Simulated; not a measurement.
## The (10-11) surface of wurtzite CdS in its 1x1 cell (cut with top plane Cd, bottom plane Cd), relaxed from an ideal cut (the real face may reconstruct), with unlike faces, outermost plane spacing 1.47 Å in the ideal cut (in the relaxation 2 Cd–S bonds formed; 1 Cd–S bonds broke; S ended outermost)

Method: HSE06, at the PBE geometry (plane waves to 420 eV, PAW).

Model: 16-atom slab, Cd8S8, 12.3 Å thick at the start, 4x2x1 mesh, Fermi-Dirac 0.025 eV, dipole correction, single point; on the structure that PBE left under its start's symmetry; no spin, no spin-orbit, no U.

```json
{
  "surface energy (mean of two unlike faces)": "0.60 J/m^2",
  "gap_of_the_slab_on_its_k_mesh": "1.13 eV",
  "highest_filled_level_below_the_top_vacuum_level": "4.94 eV",
  "cost": "around 50 core-minutes (rough)"
}
```
